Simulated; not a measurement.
Related cells compared by their band gap.

Cell A: K2TiOF4 (P4/mmm), 8 atoms in the cell; this is a structure built by hand that this text hasn't matched to a measured one; spin state with PBE: run without spin, k-point mesh 8×6×6 on the run's own vectors.
```
K2TiF4O
1.0
    0.00000     0.00000     3.77910
    6.10793     0.00000     0.00000
    0.00000     6.10793     0.00000
Ti O F K
1 1 4 2
Direct
  0.00000   0.00000   0.00000
  0.50000   0.00000   0.00000
  0.00000   0.22463   0.22463
  0.00000   0.77537   0.77537
  0.00000   0.22463   0.77537
  0.00000   0.77537   0.22463
  0.50000   0.00000   0.50000
  0.50000   0.50000   0.00000
```

Cell B: K2TiOF4 (P4mm), 8 atoms in the cell; this is a structure built by hand that this text hasn't matched to a measured one; spin state with PBE: run without spin, k-point mesh 8×6×6 on the run's own vectors.
```yaml
crystal:
  lattice:
    - [0.00000, 0.00000, 3.86631]
    - [6.08968, 0.00000, 0.00000]
    - [0.00000, 6.08968, 0.00000]
  atoms:
    - { symbol: Ti, position: [0.04351, 0.00000, 0.00000] }
    - { symbol: O, position: [0.49430, 0.00000, 0.00000] }
    - { symbol: F, position: [0.99721, 0.22412, 0.22412] }
    - { symbol: F, position: [0.99721, 0.77588, 0.77588] }
    - { symbol: F, position: [0.99721, 0.22412, 0.77588] }
    - { symbol: F, position: [0.99721, 0.77588, 0.22412] }
    - { symbol: K, position: [0.51833, 0.00000, 0.50000] }
    - { symbol: K, position: [0.51833, 0.50000, 0.00000] }
```

All numbers come from an electronic-structure code, plane waves with PAW, the program's default PAW set, cutoff 420 eV, 500 eV for r2SCAN. The structures are at rest with PBE; other levels are single points on them. HSE06 runs on coarser k-point meshes, its gaps mended by the PBE difference between the two meshes. Neutral cells; Fermi-Dirac smearing of at most 0.05 eV in the solids, energies taken to zero width. The lattices are those relaxed with PBE, so at other levels the solids can be strained, which adds to the spread. The structures are the rest points that the relaxations reached, not proven lowest. A dispersion term ran beside these levels; it doesn't touch the electrons. Gaps are highest filled to lowest empty Kohn-Sham level on the run's k-point mesh, states of defects and surfaces included; edges off the mesh make the true gap smaller, and under 0.08 eV counts as none.

Question: What does HSE06 give for the band gap of each cell (eV)?

Answer: 
```csv
cell,HSE06
A,5.05
B,5.85
```

With HSE06 the value of B exceeds that of A by 0.8 eV.

Question: How do the other levels compare?

Answer: 
```tsv
system	PBE	r2SCAN
A	3.43 (direct)	3.82 (direct)
B	4.02 (direct)	4.45 (direct)
```

With PBE the value of B exceeds that of A by 0.59 eV. With r2SCAN the value of B exceeds that of A by 0.63 eV.
